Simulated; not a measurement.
## MoTe2, response to strain

The reference is MoTe2 in the 2H-MoS2 type structure (space group P6_3/mmc, No. 194; a = 3.4967 Å, c = 13.6973 Å; layered, stacked along the Cartesian z axis). Axes: x lies along a and z along c of the hexagonal cell.

Strains are applied to the cell and any free atomic positions relax; under biaxial strain the out-of-plane vector relaxes too; under stress the whole cell relaxes.

The values are results of PBE-D3(BJ)/PAW, spin-orbit coupling left out, earlier PAW set, not measurements.

Notes on the quantities. pressure: mean of the normal stresses, compression positive.

```tsv
case	band gap	pressure	shortest interatomic distance
base	0.60 eV	0.00 GPa	2.716 Å
biaxial strain −1.77 %, plane normal [001], relaxed out of plane	0.60 eV	1.99 GPa	2.706 Å
biaxial strain +1.18 %, plane normal [001], relaxed out of plane	0.55 eV	-1.19 GPa	2.724 Å
uniaxial strain ε_xx = −4.95 %	zero	3.5 GPa	2.692 Å
uniaxial strain ε_yy = +3.80 %	0.55 eV	-2.01 GPa	2.722 Å
uniaxial strain ε_zz = −5.14 %	zero	2.6 GPa	2.702 Å
tensor shear ε_yz = −3.68 %	0.57 eV	0.53 GPa	2.707 Å
uniaxial stress, 3 GPa compression along z	0.22 eV	–	2.711 Å
```

A case with no gap was solved on a k-mesh chosen for an insulator, which is coarse for it. With Te present, leaving out spin-orbit coupling can change the band edges. Beyond what the load breaks, stability against distortions was not tested. The final runs are not spin-polarised. Gaps under 0.05 eV, about the width of the smearing, are given as zero. The program warned that a D3 coordination switch lies within reach, so dispersion energies are less smooth here. The zero or small gap of MoTe2 under uniaxial strain ε_xx = −4.95 %, MoTe2 under uniaxial strain ε_zz = −5.14 % and MoTe2 under uniaxial stress, 3 GPa compression along z can change with the level of theory.
